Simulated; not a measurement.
**N on the 1x1 (10-10) surface of wurtzite AlN (cut with top plane Al + N), one in a 2x1 cell, started at the site 'hollow Al'**

Computed with PBE (plane waves to 420 eV, PAW).

Set-up: 33 atoms, 8.9 Å thick at the start under the adsorbate (thin: gaps and levels are the slab's own); mesh 3x4x1; 0.01 eV smearing; dipole correction on; 16 atoms held, the rest relaxed; no symmetry held; spin-polarised, ending with about 1.0 μB a cell; orders that need a larger cell were not tried, no spin-orbit, no U, no dispersion correction. At the end it is bonded to Al + N. In PBE it is, or lies within 0.03 eV of, the lowest of the starts that converged.

```yaml
energy of the end state, in which the adsorbate paired with a surface N atom, against ½ N2(g): 2.45 eV
change_of_the_step_from_the_bottom_to_the_top_vacuum_level_against_the_clean_slab: 1.07 eV
energy_released_by_relaxation: 1.88 eV
height of the binding atom over the mean of the host atoms within 0.3 Å of the top one: 1.061 Å
magnetic_moment_of_the_cell: 1.00 μB
largest_move_of_a_host_atom: 0.53 Å
note: the adsorbate left its starting site by 0.8 Å
cost: about 12 core-minutes (a rough figure)
```

A negative adsorption energy means that the adsorbate is more stable on the surface than in its reference.
